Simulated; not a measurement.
**Element substitutions in InAs**

The reference is InAs in the zinc blende structure (space group F-43m, No. 216; a = 6.187 Å).

Each row replaces one element on all its sites; cell and atoms are relaxed.

Computed with Kohn–Sham DFT with the PBE functional, run with PAW and 420 eV plane waves, without spin-orbit coupling, earlier PAW set.

| variant | lattice parameter a | band gap |
|---|---|---|
| base | 6.187 Å | zero |
| In → Ga | 5.746 Å | 0.16 eV |
| As → Se | 6.590 Å | zero |
| In → Ag | 5.875 Å | zero |

No phonon test of stability was made. As relaxed here, InSe and AgAs are hypothetical phases, not in the database extracts checked. The final runs are not spin-polarised. An odd electron count without spin: InSe. The zero or small gap of GaAs and InAs can change with the level of theory.
